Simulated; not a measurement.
# AlNi: magnetic orders

The reference is AlNi in the CsCl type structure (space group Pm-3m, No. 221; non-magnetic).

```
CELL_PARAMETERS angstrom
      2.86315     0.00000     0.00000
      0.00000     2.86315     0.00000
      0.00000     0.00000     2.86315
ATOMIC_POSITIONS crystal
  Al 0.00000 0.00000 0.00000
  Ni 0.50000 0.50000 0.50000
```

Each order is relaxed in cell and atoms; arrows give the starting signs on the magnetic atoms.

Computed with plane-wave PAW DFT at the r2SCAN level (unnamed code 500 eV), no SOC.

Notes on the quantities. space group: of the atoms, moments ignored.

| case | space group | shortest interatomic distance |
|---|---|---|
| base | Pm-3m (No. 221) | 2.480 Å |
| non-magnetic | Pm-3m (No. 221) | 2.480 Å |
| ↑↓ start, q = (0, 0, 1/2), 4 atoms | Pm-3m (No. 221) | 2.480 Å |
| ↑↓ start, q = (1/2, 1/2, 1/2), 4 atoms | Pm-3m (No. 221) | 2.479 Å |
| ↑↓ start, q = (0, 1/2, 1/2), 4 atoms | Pm-3m (No. 221) | 2.480 Å |



All the antiparallel starts lose their moments and relax back to the non-magnetic CsCl type structure.

Stability against distortions was not tested. Seeded moments were not kept for the base, ↑↓ start, q = (0, 0, 1/2), 4 atoms, ↑↓ start, q = (1/2, 1/2, 1/2), 4 atoms and ↑↓ start, q = (0, 1/2, 1/2), 4 atoms. The final runs are not spin-polarised.
